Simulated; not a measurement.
A frame of ab initio MD of amorphous Hf36O72 on silicon (110) on the last leg of its preparation, 394 fs into this leg, kinetic temperature 1425 K, at a set volume with only the three middle silicon layers (Si25 to Si60) held. The leg lasts 0.4 ps and starts with fresh velocities, so the frame isn't in equilibrium. It is a model cell: composition and starting density were chosen by hand.

```yaml
crystal:
  lattice:
    - [10.94000, 0.00000, 0.00000]
    - [0.00000, 11.60360, 0.00000]
    - [0.00000, 0.00000, 24.88062]
  atoms:
    - { symbol: Si, position: [0.36083, 0.97815, 0.00799] }
    - { symbol: Si, position: [0.99819, 0.15275, 0.02272] }
    - { symbol: Si, position: [0.35072, 0.35463, 0.02687] }
    - { symbol: Si, position: [0.98694, 0.50559, 0.00123] }
    - { symbol: Si, position: [0.34929, 0.69596, 0.01685] }
    - { symbol: Si, position: [0.99190, 0.82331, 0.01073] }
    - { symbol: Si, position: [0.87411, 0.99115, 0.02857] }
    - { symbol: Si, position: [0.47214, 0.15868, 0.02102] }
    - { symbol: Si, position: [0.87445, 0.32702, 0.01387] }
    - { symbol: Si, position: [0.48529, 0.52890, 0.02442] }
    - { symbol: Si, position: [0.83517, 0.68336, 0.01795] }
    - { symbol: Si, position: [0.51486, 0.84662, 0.00803] }
    - { symbol: Si, position: [0.24243, 0.97004, 0.08637] }
    - { symbol: Si, position: [0.14266, 0.14497, 0.08867] }
    - { symbol: Si, position: [0.24109, 0.34845, 0.09330] }
    - { symbol: Si, position: [0.10826, 0.49374, 0.08755] }
    - { symbol: Si, position: [0.24204, 0.65459, 0.09680] }
    - { symbol: Si, position: [0.10755, 0.81967, 0.08945] }
    - { symbol: Si, position: [0.72065, 0.99598, 0.10016] }
    - { symbol: Si, position: [0.61043, 0.15973, 0.09691] }
    - { symbol: Si, position: [0.75214, 0.30583, 0.08237] }
    - { symbol: Si, position: [0.63769, 0.46546, 0.09544] }
    - { symbol: Si, position: [0.72697, 0.64901, 0.09250] }
    - { symbol: Si, position: [0.61768, 0.81731, 0.09501] }
    - { symbol: Si, position: [0.37495, 0.00000, 0.16752] }
    - { symbol: Si, position: [0.00000, 0.16667, 0.16752] }
    - { symbol: Si, position: [0.37495, 0.33334, 0.16752] }
    - { symbol: Si, position: [0.00000, 0.50002, 0.16752] }
    - { symbol: Si, position: [0.37495, 0.66669, 0.16752] }
    - { symbol: Si, position: [0.00000, 0.83336, 0.16752] }
    - { symbol: Si, position: [0.87495, 0.00000, 0.16752] }
    - { symbol: Si, position: [0.50000, 0.16667, 0.16752] }
    - { symbol: Si, position: [0.87495, 0.33334, 0.16752] }
    - { symbol: Si, position: [0.50000, 0.50002, 0.16752] }
    - { symbol: Si, position: [0.87495, 0.66669, 0.16752] }
    - { symbol: Si, position: [0.50000, 0.83336, 0.16752] }
    - { symbol: Si, position: [0.25000, 0.00000, 0.24525] }
    - { symbol: Si, position: [0.12495, 0.16667, 0.24525] }
    - { symbol: Si, position: [0.25000, 0.33334, 0.24525] }
    - { symbol: Si, position: [0.12495, 0.50002, 0.24525] }
    - { symbol: Si, position: [0.25000, 0.66669, 0.24525] }
    - { symbol: Si, position: [0.12495, 0.83336, 0.24525] }
    - { symbol: Si, position: [0.75000, 0.00000, 0.24525] }
    - { symbol: Si, position: [0.62495, 0.16667, 0.24525] }
    - { symbol: Si, position: [0.75000, 0.33334, 0.24525] }
    - { symbol: Si, position: [0.62495, 0.50002, 0.24525] }
    - { symbol: Si, position: [0.75000, 0.66669, 0.24525] }
    - { symbol: Si, position: [0.62495, 0.83336, 0.24525] }
    - { symbol: Si, position: [0.37495, 0.00000, 0.32298] }
    - { symbol: Si, position: [0.00000, 0.16667, 0.32298] }
    - { symbol: Si, position: [0.37495, 0.33334, 0.32298] }
    - { symbol: Si, position: [0.00000, 0.50002, 0.32298] }
    - { symbol: Si, position: [0.37495, 0.66669, 0.32298] }
    - { symbol: Si, position: [0.00000, 0.83336, 0.32298] }
    - { symbol: Si, position: [0.87495, 0.00000, 0.32298] }
    - { symbol: Si, position: [0.50000, 0.16667, 0.32298] }
    - { symbol: Si, position: [0.87495, 0.33334, 0.32298] }
    - { symbol: Si, position: [0.50000, 0.50002, 0.32298] }
    - { symbol: Si, position: [0.87495, 0.66669, 0.32298] }
    - { symbol: Si, position: [0.50000, 0.83336, 0.32298] }
    - { symbol: Si, position: [0.25647, 0.96527, 0.39693] }
    - { symbol: Si, position: [0.13230, 0.13556, 0.39553] }
    - { symbol: Si, position: [0.26130, 0.30322, 0.40476] }
    - { symbol: Si, position: [0.13534, 0.45124, 0.41594] }
    - { symbol: Si, position: [0.25479, 0.64638, 0.40266] }
    - { symbol: Si, position: [0.12136, 0.79855, 0.40196] }
    - { symbol: Si, position: [0.75208, 0.00679, 0.40771] }
    - { symbol: Si, position: [0.61780, 0.17489, 0.39083] }
    - { symbol: Si, position: [0.74995, 0.33289, 0.40311] }
    - { symbol: Si, position: [0.61596, 0.50308, 0.40485] }
    - { symbol: Si, position: [0.74375, 0.64352, 0.40367] }
    - { symbol: Si, position: [0.63288, 0.82686, 0.39837] }
    - { symbol: Si, position: [0.35846, 0.98594, 0.48001] }
    - { symbol: Si, position: [0.03322, 0.13074, 0.47779] }
    - { symbol: Si, position: [0.39867, 0.33031, 0.47251] }
    - { symbol: Si, position: [0.00295, 0.49958, 0.48184] }
    - { symbol: Si, position: [0.34834, 0.67091, 0.48706] }
    - { symbol: Si, position: [0.00429, 0.80995, 0.47509] }
    - { symbol: Si, position: [0.90013, 0.96608, 0.47174] }
    - { symbol: Si, position: [0.49721, 0.12764, 0.46230] }
    - { symbol: Si, position: [0.91698, 0.29671, 0.48640] }
    - { symbol: Si, position: [0.47091, 0.49956, 0.48049] }
    - { symbol: Si, position: [0.84457, 0.65333, 0.48722] }
    - { symbol: Si, position: [0.53470, 0.87744, 0.47742] }
    - { symbol: Hf, position: [0.19943, 0.15656, 0.80996] }
    - { symbol: Hf, position: [0.60713, 0.68619, 0.54431] }
    - { symbol: Hf, position: [0.69329, 0.52867, 0.67124] }
    - { symbol: Hf, position: [0.44513, 0.08857, 0.74651] }
    - { symbol: Hf, position: [0.95969, 0.66727, 0.89565] }
    - { symbol: Hf, position: [0.75565, 0.88942, 0.91516] }
    - { symbol: Hf, position: [0.57504, 0.44920, 0.89735] }
    - { symbol: Hf, position: [0.01511, 0.98960, 0.60199] }
    - { symbol: Hf, position: [0.64462, 0.30658, 0.54144] }
    - { symbol: Hf, position: [0.31816, 0.93422, 0.86839] }
    - { symbol: Hf, position: [0.67668, 0.17999, 0.95738] }
    - { symbol: Hf, position: [0.70026, 0.69088, 0.79851] }
    - { symbol: Hf, position: [0.41897, 0.34585, 0.66354] }
    - { symbol: Hf, position: [0.99486, 0.49014, 0.69473] }
    - { symbol: Hf, position: [0.74124, 0.04019, 0.81239] }
    - { symbol: Hf, position: [0.19647, 0.40276, 0.58124] }
    - { symbol: Hf, position: [0.97883, 0.90742, 0.79708] }
    - { symbol: Hf, position: [0.92225, 0.28285, 0.87203] }
    - { symbol: Hf, position: [0.04324, 0.67272, 0.57999] }
    - { symbol: Hf, position: [0.17350, 0.20541, 0.93308] }
    - { symbol: Hf, position: [0.86680, 0.80918, 0.67288] }
    - { symbol: Hf, position: [0.67987, 0.12319, 0.67588] }
    - { symbol: Hf, position: [0.47569, 0.55514, 0.76696] }
    - { symbol: Hf, position: [0.32959, 0.61781, 0.64350] }
    - { symbol: Hf, position: [0.34319, 0.84201, 0.56929] }
    - { symbol: Hf, position: [0.22338, 0.88581, 0.69118] }
    - { symbol: Hf, position: [0.88365, 0.27155, 0.61965] }
    - { symbol: Hf, position: [0.55818, 0.80761, 0.69337] }
    - { symbol: Hf, position: [0.21272, 0.48809, 0.92630] }
    - { symbol: Hf, position: [0.44760, 0.68063, 0.91495] }
    - { symbol: Hf, position: [0.66008, 0.33413, 0.77619] }
    - { symbol: Hf, position: [0.95799, 0.16523, 0.73274] }
    - { symbol: Hf, position: [0.15367, 0.67414, 0.79469] }
    - { symbol: Hf, position: [0.66083, 0.97328, 0.56479] }
    - { symbol: Hf, position: [0.20625, 0.38914, 0.77385] }
    - { symbol: Hf, position: [0.29938, 0.11937, 0.56489] }
    - { symbol: O, position: [0.15969, 0.85857, 0.77034] }
    - { symbol: O, position: [0.06265, 0.77036, 0.84564] }
    - { symbol: O, position: [0.84977, 0.62387, 0.83256] }
    - { symbol: O, position: [0.66668, 0.88074, 0.83618] }
    - { symbol: O, position: [0.68249, 0.61577, 0.60340] }
    - { symbol: O, position: [0.96833, 0.65219, 0.66089] }
    - { symbol: O, position: [0.28642, 0.23414, 0.75477] }
    - { symbol: O, position: [0.57336, 0.82352, 0.94796] }
    - { symbol: O, position: [0.61451, 0.47653, 0.53032] }
    - { symbol: O, position: [0.20390, 0.73237, 0.59438] }
    - { symbol: O, position: [0.05216, 0.53818, 0.76476] }
    - { symbol: O, position: [0.69546, 0.10025, 0.89655] }
    - { symbol: O, position: [0.85042, 0.18042, 0.80797] }
    - { symbol: O, position: [0.78992, 0.71511, 0.93888] }
    - { symbol: O, position: [0.03823, 0.90436, 0.67583] }
    - { symbol: O, position: [0.23564, 0.68544, 0.71817] }
    - { symbol: O, position: [0.52079, 0.17360, 0.68327] }
    - { symbol: O, position: [0.59521, 0.82692, 0.59702] }
    - { symbol: O, position: [0.51590, 0.42667, 0.82125] }
    - { symbol: O, position: [0.81906, 0.26867, 0.53958] }
    - { symbol: O, position: [0.26203, 0.63536, 0.97487] }
    - { symbol: O, position: [0.36207, 0.46427, 0.61183] }
    - { symbol: O, position: [0.31856, 0.99466, 0.93966] }
    - { symbol: O, position: [0.24389, 0.28843, 0.85809] }
    - { symbol: O, position: [0.81908, 0.28514, 0.94770] }
    - { symbol: O, position: [0.83878, 0.99754, 0.74867] }
    - { symbol: O, position: [0.88486, 0.95507, 0.86428] }
    - { symbol: O, position: [0.76225, 0.97609, 0.97911] }
    - { symbol: O, position: [0.70675, 0.72440, 0.70679] }
    - { symbol: O, position: [0.68540, 0.54396, 0.76424] }
    - { symbol: O, position: [0.27291, 0.24010, 0.62173] }
    - { symbol: O, position: [0.74608, 0.38689, 0.84788] }
    - { symbol: O, position: [0.02961, 0.33914, 0.57179] }
    - { symbol: O, position: [0.57655, 0.29366, 0.92564] }
    - { symbol: O, position: [0.09629, 0.09185, 0.54096] }
    - { symbol: O, position: [0.61794, 0.16005, 0.78278] }
    - { symbol: O, position: [0.72395, 0.95822, 0.64296] }
    - { symbol: O, position: [0.09476, 0.56565, 0.87946] }
    - { symbol: O, position: [0.56339, 0.97218, 0.72023] }
    - { symbol: O, position: [0.10601, 0.54648, 0.53205] }
    - { symbol: O, position: [0.56770, 0.40750, 0.70820] }
    - { symbol: O, position: [0.33348, 0.75702, 0.87075] }
    - { symbol: O, position: [0.04430, 0.29660, 0.78597] }
    - { symbol: O, position: [0.26746, 0.33861, 0.96936] }
    - { symbol: O, position: [0.57954, 0.54643, 0.97188] }
    - { symbol: O, position: [0.94616, 0.81641, 0.59655] }
    - { symbol: O, position: [0.30100, 0.28489, 0.52774] }
    - { symbol: O, position: [0.60010, 0.13998, 0.51159] }
    - { symbol: O, position: [0.32162, 0.43956, 0.71762] }
    - { symbol: O, position: [0.13951, 0.51446, 0.64142] }
    - { symbol: O, position: [0.21103, 0.95415, 0.61149] }
    - { symbol: O, position: [0.57332, 0.62307, 0.85991] }
    - { symbol: O, position: [0.53287, 0.34573, 0.60220] }
    - { symbol: O, position: [0.07114, 0.06289, 0.77571] }
    - { symbol: O, position: [0.94495, 0.11630, 0.64947] }
    - { symbol: O, position: [0.70806, 0.18493, 0.60434] }
    - { symbol: O, position: [0.43481, 0.69352, 0.57971] }
    - { symbol: O, position: [0.06493, 0.36352, 0.91878] }
    - { symbol: O, position: [0.27843, 0.53712, 0.81151] }
    - { symbol: O, position: [0.99717, 0.31747, 0.68137] }
    - { symbol: O, position: [0.76474, 0.25380, 0.71273] }
    - { symbol: O, position: [0.39098, 0.51453, 0.90856] }
    - { symbol: O, position: [0.42099, 0.00929, 0.58830] }
    - { symbol: O, position: [0.88546, 0.79549, 0.75510] }
    - { symbol: O, position: [0.29497, 0.03522, 0.71758] }
    - { symbol: O, position: [0.79394, 0.43353, 0.61622] }
    - { symbol: O, position: [0.49582, 0.61816, 0.68191] }
    - { symbol: O, position: [0.04849, 0.13912, 0.87774] }
    - { symbol: O, position: [0.85110, 0.00227, 0.54418] }
    - { symbol: O, position: [0.38739, 0.80999, 0.67486] }
    - { symbol: O, position: [0.36515, 0.06047, 0.82051] }
    - { symbol: O, position: [0.53162, 0.74882, 0.77383] }
```

Computed with PBE, scalar-relativistic without spin-orbit coupling (plane waves to 420 eV, PAW). Sampling: the zone centre alone; Fermi-Dirac width 0.1 eV; no spin polarisation. One k-point is coarse where levels lie close to the Fermi energy, as here: forces can move by some tenths of an eV/Å on a denser mesh.

**Question.** Give the forces on the atoms.

**Answer.** 
```tsv
atom	Fx	Fy	Fz
Si1	0.62	1.89	-0.32
Si2	0.33	1.14	-1.34
Si3	4.19	-0.86	-3.46
Si4	-0.51	0.70	0.74
Si5	1.69	-0.07	3.26
Si6	-0.33	0.07	-0.35
Si7	-0.76	-0.60	0.49
Si8	-0.32	0.65	0.34
Si9	2.58	-0.09	-1.96
Si10	0.74	-0.60	0.91
Si11	2.15	-0.35	-2.37
Si12	-0.83	-0.74	0.78
Si13	0.67	0.47	0.46
Si14	-0.66	1.60	1.21
Si15	-2.10	-2.64	3.42
Si16	-0.84	1.19	-0.56
Si17	-0.72	0.88	-0.56
Si18	0.40	-0.94	0.02
Si19	2.05	-1.07	-0.34
Si20	0.25	-0.11	-2.66
Si21	-0.54	-0.16	2.06
Si22	-2.10	2.04	-0.42
Si23	0.35	-0.70	1.01
Si24	-0.01	0.56	-1.47
Si25	-0.04	-0.40	-0.69
Si26	0.65	-0.30	-0.45
Si27	-0.08	0.40	0.38
Si28	-0.49	0.19	0.07
Si29	0.32	-0.05	0.63
Si30	-0.64	0.11	0.38
Si31	-0.31	0.05	0.41
Si32	-1.52	0.29	2.18
Si33	0.12	-0.33	-0.71
Si34	0.24	-0.48	0.25
Si35	-0.16	-0.01	-0.32
Si36	-1.21	0.09	1.04
Si37	-0.18	0.02	-0.02
Si38	-0.03	0.04	0.09
Si39	-0.05	-0.12	-0.01
Si40	0.12	-0.10	0.15
Si41	0.00	-0.12	0.07
Si42	0.02	-0.12	-0.05
Si43	0.11	-0.07	0.10
Si44	-0.17	-0.08	0.03
Si45	-0.30	-0.15	-0.07
Si46	-0.12	-0.01	0.13
Si47	-0.14	-0.17	-0.06
Si48	0.13	-0.16	0.05
Si49	0.57	-0.37	-0.53
Si50	-0.25	-0.15	-0.24
Si51	-0.07	0.05	0.16
Si52	0.47	-0.55	1.01
Si53	-0.12	-0.22	0.20
Si54	0.13	-0.32	0.25
Si55	-0.15	0.12	0.88
Si56	-1.57	0.00	-2.61
Si57	0.05	0.21	0.26
Si58	0.18	0.01	0.14
Si59	-0.28	-0.32	0.48
Si60	0.10	-0.02	-0.10
Si61	-0.82	0.23	0.60
Si62	1.12	0.20	0.67
Si63	0.47	-0.95	-1.47
Si64	-0.56	2.99	-2.35
Si65	0.25	-1.62	-0.27
Si66	0.31	1.00	-1.50
Si67	-0.48	-0.82	-1.54
Si68	2.21	-0.76	1.98
Si69	0.23	0.06	0.59
Si70	-1.81	-2.55	-0.28
Si71	1.68	2.95	-0.52
Si72	0.23	0.25	-0.10
Si73	-1.01	-0.43	-1.55
Si74	-0.42	-1.00	0.37
Si75	-1.43	-3.95	1.12
Si76	-1.11	-0.64	0.57
Si77	0.48	0.42	-0.26
Si78	0.26	-2.60	1.74
Si79	-1.18	3.30	1.79
Si80	0.12	1.47	0.27
Si81	-0.64	1.97	0.04
Si82	2.99	2.48	0.64
Si83	1.14	0.30	-0.23
Si84	0.14	-1.15	0.20
Hf85	-0.94	-2.52	3.36
Hf86	-0.26	-0.58	-0.03
Hf87	0.46	-0.05	-1.17
Hf88	-0.16	0.16	0.40
Hf89	-1.69	0.08	-0.59
Hf90	-1.52	-2.33	-1.50
Hf91	0.88	-0.11	0.17
Hf92	-0.05	-1.54	-1.71
Hf93	-2.70	0.82	1.45
Hf94	-0.16	-0.35	-0.35
Hf95	-1.19	0.00	2.97
Hf96	1.88	2.58	1.08
Hf97	1.06	-3.52	-1.67
Hf98	-0.42	0.88	-0.36
Hf99	-2.61	0.05	1.67
Hf100	-1.17	-1.70	-1.20
Hf101	3.00	-0.49	-0.18
Hf102	0.64	-0.27	-0.17
Hf103	-1.14	0.45	0.99
Hf104	-1.82	0.10	-1.25
Hf105	0.62	-0.89	0.86
Hf106	1.53	-2.86	0.63
Hf107	-1.08	0.59	-0.21
Hf108	-0.95	1.81	1.94
Hf109	1.12	1.13	-1.12
Hf110	-0.09	-0.59	2.05
Hf111	-0.18	3.66	-2.55
Hf112	-1.04	1.23	-0.38
Hf113	-0.57	0.18	0.73
Hf114	1.59	-0.08	1.07
Hf115	1.44	0.67	1.85
Hf116	-1.00	1.52	2.07
Hf117	2.49	-1.53	-2.01
Hf118	0.29	1.44	-0.37
Hf119	0.10	2.42	2.07
Hf120	-1.84	0.38	0.86
O121	-0.07	-0.50	0.17
O122	-2.45	1.23	1.72
O123	1.19	1.11	2.62
O124	1.10	0.27	0.86
O125	0.57	0.69	1.70
O126	-1.28	0.74	-0.58
O127	1.84	1.61	-1.82
O128	0.14	-0.15	-1.01
O129	-1.78	1.70	-2.71
O130	0.86	-0.33	1.55
O131	0.69	-0.37	0.23
O132	0.62	-3.24	-4.31
O133	1.06	1.25	0.39
O134	1.18	0.62	0.73
O135	-1.30	0.38	0.62
O136	-0.06	-0.20	-0.50
O137	-3.64	2.52	-0.33
O138	0.39	0.03	0.14
O139	-0.27	-1.44	-2.40
O140	2.66	0.41	-2.26
O141	-1.81	-1.31	-3.41
O142	-1.21	1.17	-0.62
O143	-0.32	0.32	1.74
O144	0.06	0.52	0.18
O145	1.92	0.93	0.18
O146	0.58	1.68	-1.06
O147	-0.03	-0.38	-0.61
O148	0.26	2.00	1.60
O149	3.01	-1.28	-1.17
O150	-1.94	-1.87	-1.25
O151	0.22	1.36	1.50
O152	0.19	-1.09	-0.25
O153	-0.03	-1.03	1.05
O154	-1.16	1.18	-0.38
O155	0.76	0.42	-0.21
O156	-1.09	0.38	0.27
O157	1.56	-0.25	0.76
O158	0.31	0.20	-0.92
O159	0.33	0.00	0.67
O160	-0.08	-1.62	-0.65
O161	-0.15	0.03	1.18
O162	-1.28	1.27	-1.19
O163	0.29	-0.65	0.10
O164	-0.14	0.00	0.00
O165	0.21	-0.43	-1.79
O166	-0.88	1.54	0.05
O167	0.31	0.93	-1.34
O168	0.39	-0.72	1.41
O169	0.95	1.67	-0.18
O170	0.50	0.20	-0.97
O171	-1.04	0.90	-0.77
O172	0.43	0.60	-0.24
O173	0.73	-1.64	0.25
O174	-1.99	-0.35	-1.72
O175	-0.06	-0.80	0.61
O176	-0.14	-0.88	1.15
O177	-0.83	-1.70	1.13
O178	-0.78	-2.20	-0.99
O179	0.79	0.24	-1.04
O180	0.03	-0.26	1.16
O181	1.78	-0.22	-0.55
O182	0.62	-0.70	-0.27
O183	2.06	-0.06	-0.18
O184	0.64	-0.98	0.11
O185	-0.96	-1.94	-1.12
O186	0.48	-1.72	2.11
O187	0.34	-1.07	1.28
O188	-0.15	2.39	1.02
O189	-0.27	-0.84	-0.55
O190	-2.14	0.69	-2.26
O191	0.61	-0.38	0.50
O192	-1.63	-1.74	-1.39
```
(forces in eV/Å)
